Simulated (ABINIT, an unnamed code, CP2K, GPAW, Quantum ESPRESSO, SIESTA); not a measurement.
## ScGe₂ (Cmcm, 6 atoms in the cell) computed with different codes at matched settings

Self-consistent single point, at a second geometry (lattice scaled by 0.98). First geometry:

```
ScGe2
1.0
    1.92894    -7.54614     0.00000
    1.92894     7.54614     0.00000
    0.00000     0.00000     3.79182
Sc Ge
2 4
Direct
  0.89685   0.10315   0.75000
  0.10315   0.89685   0.25000
  0.55544   0.44456   0.75000
  0.44456   0.55544   0.25000
  0.25212   0.74788   0.75000
  0.74788   0.25212   0.25000
```

Shared settings, as the unnamed code writes them: kpoints.mp_grid.grid = 4 4 4; scf.occupations.method = gaussian; scf.occupations.width = 0.136 eV. Potentials and cutoffs stand in the table.

```
code                                                                                                                                 model  ΔF from the first geometry (meV/atom)  pressure (GPa)  largest force (eV/Å)       cutoff
----------------  ------------------------------------------------------------------------------------------------------------------------  -------------------------------------  --------------  --------------------  -----------
unnamed                                                                                                LDA (PW92), PAW files made with PBE                                  -15.7            0.44                 0.331       420 eV
Quantum ESPRESSO                                                    LDA (PW92), PseudoDojo standard norm-conserving (LDA) pseudopotentials                                  -15.7            0.45                 0.339        80 Ry
CP2K                                                  LDA (Pade form), GPW, DZVP-MOLOPT-SR-GTH basis, GTH-PADE potentials (GTH_POTENTIALS)                                  -15.2            0.48                 0.279  grid 600 Ry
GPAW                                                                         LDA (Perdew-Wang 92), GPAW PAW datasets LDA (gpaw-data 1.0.1)                                  -15.0            0.59                 0.416       850 eV
ABINIT                                                                                                  LDA (PW92), PAW (JTH v2.0 LDA PAW)                                  -14.0            0.72                 0.349        30 Ha
SIESTA            LDA PW92, numerical atomic orbitals DZP, PseudoDojo LDA standard norm-conserving potentials (rewritten from UPF to PSML)                                   -7.6            1.98                 0.804  grid 350 Ry
```

Size of the force on each atom (eV/Å): Sizes of forces hide their directions.

```json
[
 {"code": "unnamed code", "Sc1": "0.050", "Sc2": "0.050", "Ge3": "0.331", "Ge4": "0.331", "Ge5": "0.011", "Ge6": "0.011"},
 {"code": "Quantum ESPRESSO", "Sc1": "0.047", "Sc2": "0.047", "Ge3": "0.339", "Ge4": "0.339", "Ge5": "0.013", "Ge6": "0.013"},
 {"code": "CP2K", "Sc1": "0.048", "Sc2": "0.048", "Ge3": "0.279", "Ge4": "0.279", "Ge5": "0.015", "Ge6": "0.015"},
 {"code": "GPAW", "Sc1": "0.044", "Sc2": "0.044", "Ge3": "0.416", "Ge4": "0.416", "Ge5": "0.008", "Ge6": "0.008"},
 {"code": "ABINIT", "Sc1": "0.048", "Sc2": "0.048", "Ge3": "0.349", "Ge4": "0.349", "Ge5": "0.011", "Ge6": "0.011"},
 {"code": "SIESTA", "Sc1": "0.030", "Sc2": "0.030", "Ge3": "0.804", "Ge4": "0.804", "Ge5": "0.039", "Ge6": "0.039"}
]
```

The spread over the programs that give each value: ΔF from the first geometry within 8.1 meV/atom; pressure within 1.54 GPa; largest force within 0.525 eV/Å.

CP2K and SIESTA use small atom-centred bases, whose incompleteness enters pressures, forces and empty levels differently from a plane-wave cutoff. The unnamed code's pressure is given at a fixed set of plane waves, as the other plane-wave codes print theirs; with its correction for the finite basis it is 0.47 GPa. In the pressure, SIESTA (by 1.46) lies more than 1 GPa from the median of the plane-wave programs. In the force vectors, SIESTA (by 0.464) lies more than 0.08 eV/Å from the median of the plane-wave programs.

The shared mesh is coarse (it stands for a supercell whose shortest vector is 15 Å), so the values are not converged in it.

The starting cell comes from a database of computed structures (which also holds hypothetical and non-ambient phases and stackings), without a prior relaxation at this level. For this run, on top of that: lattice scaled by 0.98.

Left out of this page: Elk (not drawn, or without a comparable value); FLEUR (with a known weakness of the program).

Keys are those of the unnamed code.
